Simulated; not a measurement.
Take Pt in the fcc (Cu type) structure (space group Fm-3m, No. 225; a = 3.972 Å; relaxed with 0.1 eV smearing) as the base. Axes: x, y, z lie along the cube axes.

Method: Kohn–Sham DFT with the PBE functional, run with PAW and 420 eV plane waves, no spin-orbit coupling.

Strains are applied to the cell and any free atomic positions relax; under biaxial strain the out-of-plane vector relaxes too.

One change was made to it. Results:

```tsv
quantity	base	after
energy relative to the base (free energy F)	0 meV/atom	+0.5 meV/atom
pressure (mean of the normal stresses, compression positive)	0.0 GPa	0.9 GPa
shortest interatomic distance	2.809 Å	2.797 Å
```

### Question
Which of these changes matches the shifts?
A) biaxial strain +2.50 %, plane normal [111], relaxed out of plane
B) biaxial strain −1.25 %, plane normal [111], relaxed out of plane
C) biaxial strain +2.08 %, plane normal [111], relaxed out of plane
D) biaxial strain −0.42 %, plane normal [111], relaxed out of plane
E) biaxial strain −0.83 %, plane normal [111], relaxed out of plane

### Answer
D, biaxial strain −0.42 %, plane normal [111], relaxed out of plane. For comparison, the energy relative to the base in the other runs: biaxial strain +2.08 %, plane normal [111], relaxed out of plane gives +12 meV/atom; biaxial strain −0.83 %, plane normal [111], relaxed out of plane gives +2.2 meV/atom; biaxial strain +2.50 %, plane normal [111], relaxed out of plane gives +17 meV/atom; biaxial strain −1.25 %, plane normal [111], relaxed out of plane gives +5.0 meV/atom.

No phonon test of stability was made. The final runs are not spin-polarised. Pt lies near a magnetic instability that expansion can trigger; it was not tested.
